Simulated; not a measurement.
Results of HSE06+SOC (PAW) for PtCl₂ (within 0.1 Å of Immm, No. 71, 6 atoms in the cell; start mp-1219748; a measured phase of this formula has another space group).

Run with plane-wave cutoff 460 eV, 6×6×4 k mesh (along the axes of the cell as run), Fermi–Dirac smearing 0.01 eV, PAW data made under PBE.

Cell (relaxed with PBE-D3(BJ)):

```cif
data_Cl4Pt2
_chemical_formula_sum 'Pt2 Cl4'
_space_group_name_H-M_alt 'P 1'
_space_group_IT_number 1
_cell_length_a 6.09453
_cell_length_b 6.09453
_cell_length_c 7.23108
_cell_angle_alpha 107.386
_cell_angle_beta 107.386
_cell_angle_gamma 32.941
loop_
_space_group_symop_operation_xyz
  'x, y, z'
loop_
_atom_site_label
_atom_site_type_symbol
_atom_site_fract_x
_atom_site_fract_y
_atom_site_fract_z
_atom_site_occupancy
Pt1 Pt 0.49999 0.49999 0.75001 1
Pt2 Pt 0.50001 0.50001 0.24999 1
Cl1 Cl 0.13910 0.13910 0.81918 1
Cl2 Cl 0.86090 0.86090 0.18082 1
Cl3 Cl 0.13912 0.13912 0.31918 1
Cl4 Cl 0.86088 0.86088 0.68082 1
```

Q: Predict the band gap, smallest direct gap on the k points sampled and Γ–Γ gap.

A: 
* **band gap**: 2.24 eV (indirect)
* **smallest direct gap on the k points sampled**: 2.34 eV
* **Γ–Γ gap**: 2.85 eV

Note: cell and atoms aren't relaxed at this level (pressure 0.5 GPa).

Computed values are for the static lattice.

A start named mp-… is a Materials Project structure, which need not be a measured phase.

The program is a first-principles code.
